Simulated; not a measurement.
We consider rock-salt TmN, described by LDA (PAW).

Settings: plane-wave cutoff 520 eV, 20×20×20 k mesh, Fermi–Dirac smearing 0.05 eV, spin-polarised with parallel moments, scalar-relativistic PAW data made under PBE.

Cell (measured lattice):

```
TmN
1.0
    0.00000     2.40000     2.40000
    2.40000     0.00000     2.40000
    2.40000     2.40000     0.00000
Tm N
1 1
Direct
  0.00000   0.00000   0.00000
  0.50000   0.50000   0.50000
```
Starting moments (μB, in the order of the record's atoms Tm N): 2.0 0.0.

### Question
What does this level give for the magnetic moment (largest site, within a sphere)?

### Answer

magnetic moment (largest site, within a sphere): 1.68 μB

The run finds no gap.

Note: the magnetic order was assumed, not searched for or taken from measurement; the 4f shell is treated without U or exact exchange, so its levels and filling can be wrong; cell and atoms aren't relaxed at this level (pressure -9.9 GPa).

Moments are spin moments.

Spin–orbit coupling is not included.

Computed values are for the static lattice.
